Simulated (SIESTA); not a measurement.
**Input and output of a self-consistent single point for VN (Fm-3m, 2 atoms in the cell) (SIESTA)**

Method: GGA PBE, numerical atomic orbitals TZP, PseudoDojo PBE standard norm-conserving potentials (rewritten from UPF to PSML) run with SIESTA.

Input:

```
# files in the folder: V.psml N.psml (PseudoDojo PBE standard)
SystemName  VN
SystemLabel VN

NumberOfAtoms                2
NumberOfSpecies              2
%block ChemicalSpeciesLabel
  1 23 V
  2 7 N
%endblock ChemicalSpeciesLabel
LatticeConstant              2.948850 Ang
%block LatticeVectors
     0.000000000    0.707106838    0.707106838
     0.707106838    0.000000000    0.707106838
     0.707106838    0.707106838    0.000000000
%endblock LatticeVectors
AtomicCoordinatesFormat      Fractional
%block AtomicCoordinatesAndAtomicSpecies
     0.000000000    0.000000000    0.000000000  1
     0.500000000    0.500000000    0.500000000  2
%endblock AtomicCoordinatesAndAtomicSpecies

XC.functional                GGA
XC.authors                   PBE
PAO.BasisSize                TZP
PAO.EnergyShift              0.01 Ry
MeshCutoff                   300 Ry
%block kgrid.MonkhorstPack
   11   0   0  0.0
    0  11   0  0.0
    0   0  11  0.0
%endblock kgrid.MonkhorstPack
OccupationFunction           MP
OccupationMPOrder            0
ElectronicTemperature        2320.9 K

MaxSCFIterations             150
SCF.Mixer.Method             Broyden
SCF.Mixer.Weight             0.25
SCF.Mixer.History            6
SCF.DM.Tolerance             1.0E-04
Diag.ParallelOverK           true
WriteForces                  true
Charge.Mulliken              end
```

The program printed (abridged):

```
reinit: Reading from file input.fdf

reinit: System Name: VN
reinit: System Label: VN

coor:   Atomic-coordinates input format  =     Fractional

siesta: Atomic coordinates (Bohr) and species
siesta:      0.00000   0.00000   0.00000  1        1
siesta:      3.94037   3.94037   3.94037  2        2

siesta: System type = bulk

initatomlists: Number of atoms, orbitals, and projectors:      2    42    26

siesta: ******************** Simulation parameters ****************************
redata: Spin configuration                          = none
redata: Time-Reversal Symmetry                      = T
redata: Number of Atomic Species                    =        2
redata: Mesh Cutoff                                 =   300.0000 Ry
redata: Net charge of the system                    =     0.0000 |e|
redata: Min. number of SCF Iter                     =        0
redata: Max. number of SCF Iter                     =      150
redata: SCF convergence failure will abort job
redata: SCF mix quantity                            = Hamiltonian
redata: Mix DM or H after convergence               =   F
redata: Recompute H after scf cycle                 =   F
redata: Mix DM in first SCF step                    =   T
redata: No kicks to SCF
redata: DM Mixing Weight for Kicks                  =     0.5000
redata: Require Harris convergence for SCF          =   F
redata: Harris energy tolerance for SCF             =     0.000100 eV
redata: Require DM convergence for SCF              =   T
redata: DM tolerance for SCF                        =     0.000100
redata: Require EDM convergence for SCF             =   F
redata: EDM tolerance for SCF                       =     0.001000 eV
redata: Require H convergence for SCF               =   T
redata: Hamiltonian tolerance for SCF               =     0.001000 eV
redata: Require (free) Energy convergence for SCF   =   F
redata: (free) Energy tolerance for SCF             =     0.000100 eV
redata: Using DFT-D3 dispersion                     =   F
redata: Using Saved Data (generic)                  =   F
redata: Method of Calculation                       = Diagonalization
redata: Electronic Temperature                      =  2320.9000 K
redata: Number of TDED substeps                     =        3
redata: Dynamics option                             = Single-point calculation
redata: Save all siesta data in one NC              =   F
redata: ***********************************************************************

%block SCF.Mixers
  Broyden
%endblock SCF.Mixers

%block SCF.Mixer.Broyden
  # Mixing method
  method broyden

  # Mixing options
  weight 0.2500
  weight.linear 0.2500
  weight.prime 0.2500
  history 6
%endblock SCF.Mixer.Broyden

DM_history_depth set to one: no extrapolation allowed by default for geometry relaxation
Size of DM history Fstack: 1
Total number of electrons:    18.000000
Total ionic charge:    18.000000

* ProcessorY, Blocksize:    1  43

* Orbital distribution balance (max,min):    42    42

 Kpoints in:          726 . Kpoints trimmed:          666

siesta: k-grid: Number of k-points = 666
siesta: k-points from Monkhorst-Pack grid
siesta: k-cutoff (effective) =    16.219 Ang
siesta: k-point supercell and displacements
siesta: k-grid:    11     0     0      0.000
siesta: k-grid:     0    11     0      0.000
siesta: k-grid:     0     0    11      0.000

diag: Algorithm                                     = D&C
diag: Parallel over k                               =   F
diag: Use parallel 2D distribution                  =   F
diag: Parallel block-size                           = 43
diag: Parallel distribution                         =     1 x     1
diag: Used triangular part                          = Lower
diag: Absolute tolerance                            =  0.100E-15
diag: Orthogonalization factor                      =  0.100E-05
diag: Memory factor                                 =  1.0000

superc: Internal auxiliary supercell:     7 x     7 x     7  =     343
superc: Number of atoms, orbitals, and projectors:    686  14406   8918

                        Single-point calculation

superc: Internal auxiliary supercell:     7 x     7 x     7  =     343
superc: Number of atoms, orbitals, and projectors:    686  14406   8918

outcell: Unit cell vectors (Ang):
        0.000000    2.085152    2.085152
        2.085152    0.000000    2.085152
        2.085152    2.085152    0.000000

outcell: Cell vector modules (Ang)   :    2.948850    2.948850    2.948850
outcell: Cell angles (23,13,12) (deg):     60.0000     60.0000     60.0000
outcell: Cell volume (Ang**3)        :     18.1319
new_DM -- step:     1
Initializing Density Matrix...

Attempting to read DM from file... Failed...
DM filled with atomic data:

InitMesh: MESH = 30 x 30 x 30 = 27000
InitMesh: Mesh cutoff (required, used) =   300.000   429.072 Ry

stepf: Methfessel-Paxton step function
       Using Hermite-Gauss polynomials of order  0

        iscf     Eharris(eV)        E_KS(eV)     FreeEng(eV)     dDmax    Ef(eV) dHmax(eV)
   scf:    1    -2259.621326    -2284.095786    -2284.121750  1.615365 -2.818076 12.771932
   scf:    2    -2293.017630    -2291.800868    -2291.837578  0.214184 -4.460022  1.202753
   scf:    3    -2291.881874    -2291.851596    -2291.888104  0.022323 -4.558712  0.724079
   scf:    4    -2291.872866    -2291.868067    -2291.905773  0.033977 -4.805308  0.183647
   scf:    5    -2291.868194    -2291.869728    -2291.907061  0.004392 -4.765403  0.094397
   scf:    6    -2291.869471    -2291.869951    -2291.907471  0.003770 -4.779530  0.035412
   scf:    7    -2291.870094    -2291.870074    -2291.907532  0.001096 -4.771664  0.013335
   scf:    8    -2291.870047    -2291.870064    -2291.907541  0.000314 -4.773299  0.000138
   scf:    9    -2291.870065    -2291.870064    -2291.907541  0.000012 -4.773267  0.000046

SCF Convergence by DM+H criterion
max |DM_out - DM_in|         :     0.0000120208
max |H_out - H_in|      (eV) :     0.0000462219
SCF cycle converged after 9 iterations

Using DM_out to compute the final energy and forces

siesta: E_KS(eV) =            -2291.8701

siesta: E_KS - E_eggbox =     -2291.8701

siesta: Atomic forces (eV/Ang):
     1    0.000000   -0.000000   -0.000000
     2    0.000000   -0.000000    0.000000
   Tot    0.000000   -0.000000    0.000000
   Max    0.000000
   Res    0.000000    sqrt( Sum f_i^2 / 3N )
   Max    0.000000    constrained

Stress tensor Voigt[x,y,z,yz,xz,xy] (kbar):      115.05      115.05      115.05        0.02        0.02        0.02
(Free)E + p*V (eV/cell)    -2293.2096
Target enthalpy (eV/cell)    -2291.9075

siesta: Program's energy decomposition (eV):
siesta: Ebs     =      -519.997543
siesta: Eions   =      3486.035802
siesta: Ena     =       553.503722
siesta: Ekin    =      1020.486365
siesta: Enl     =        -9.952721
siesta: Eso     =         0.000000
siesta: Edftu   =         0.000000
siesta: DEna    =        24.262125
siesta: DUscf   =         0.863241
siesta: DUext   =         0.000000
siesta: Ex      =      -369.417803
siesta: Ec      =       -25.579192
siesta: Exc     =      -394.996995
siesta: Eharris =     -2291.870065
siesta: Etot    =     -2291.870064
siesta: FreeEng =     -2291.907541

siesta: Stress tensor (static) (eV/Ang**3):
siesta:     0.071808    0.000015    0.000015
siesta:     0.000015    0.071808    0.000015
siesta:     0.000015    0.000015    0.071808

siesta: Cell volume =         18.131893 Ang**3

siesta: Pressure (static):
siesta:                Solid            Molecule  Units
siesta:          -0.00078209         -0.00078209  Ry/Bohr**3
siesta:          -0.07180808         -0.07180808  eV/Ang**3
siesta:        -115.04923344       -115.04923345  kBar

mulliken: Atomic and Orbital Populations:

Species: V
Atom  Qatom  Qorb
               3s      4s      4s      4s      3py     3pz     3px     4py
               4pz     4px     3dxy    3dyz    3dz2    3dxz    3dx2-y2 3dxy
               3dyz    3dz2    3dxz    3dx2-y2 3dxy    3dyz    3dz2    3dxz
               3dx2-y2
   1 12.347   1.849   0.288  -0.217   0.408   1.944   1.944   1.944   0.298
              0.298   0.298   0.739   0.739   0.404   0.739   0.404  -0.122

             -0.122  -0.028  -0.122  -0.028   0.136   0.136   0.142   0.136

              0.142

Species: N
Atom  Qatom  Qorb
               2s      2s      2s      2py     2pz     2px     2py     2pz
               2px     2py     2pz     2px     3Pdxy   3Pdyz   3Pdz2   3Pdxz
               3Pdx2-y2
   2  5.653   1.232  -0.216   0.531   1.042   1.042   1.042  -0.471  -0.471
             -0.471   0.759   0.759   0.759   0.022   0.022   0.024   0.022

              0.024

mulliken: Qtot =       18.000

Mulliken Atomic Populations:
Atom #   charge [q] valence [e]  Species
     1     0.652962   12.347038  V
     2    -0.652962    5.652962  N
 Total     0.000000
```

The run converged in 9 iterations.

The starting cell comes from a database of computed structures (which also holds hypothetical and non-ambient phases and stackings), without a prior relaxation at this level. Its lattice was rescaled by a random factor within 2.5 % of one. Spin polarisation is off, so a magnetic state, if there is one, cannot be reached. Values carry the incompleteness of an atom-centred basis. With a pressure of about -12 GPa the cell is away from its equilibrium volume at this level.

Cost on one core of a shared machine: roughly 60 s.
